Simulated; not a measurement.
The starting structures come from a database of crystals and need not be the phases stable at ambient conditions.

By PBEsol, the system below comes out a metal.

The ballistic (Sharvin) conductance counts the channels at the Fermi level: G/A = (e²/h) × channels of both spins per area.

Here is the system:

```
CELL_PARAMETERS angstrom
      4.74018     0.00000     0.00000
      0.00000     4.74018     0.00000
      0.00000     0.00000     4.74018
ATOMIC_POSITIONS crystal
  V  0.50000 0.75000 0.00000
  V  0.50000 0.25000 0.00000
  V  0.75000 0.00000 0.50000
  V  0.25000 0.00000 0.50000
  V  0.00000 0.50000 0.25000
  V  0.00000 0.50000 0.75000
  Ge 0.50000 0.50000 0.50000
  Ge 0.00000 0.00000 0.00000
```

The cell is taken as given; by PBEsol it stands under a pressure of -4.3 GPa.

Signs of the converged moments (0: under 0.4 μB), in the order of the atoms: 0 0 0 0 0 0 0 0.

The current flows along the normal of the first two printed cell vectors, the (001) plane of the conventional cell. No spin-orbit coupling; the value is a mean over 0.1 eV about the Fermi level. The run is spin-polarised; it started from parallel moments on V and converged to a non-magnetic state.

Q: Predict the ballistic conductance per area from PBEsol run with an electronic-structure code.

A: 0.83 × 10¹⁵ S/m² for both spins.
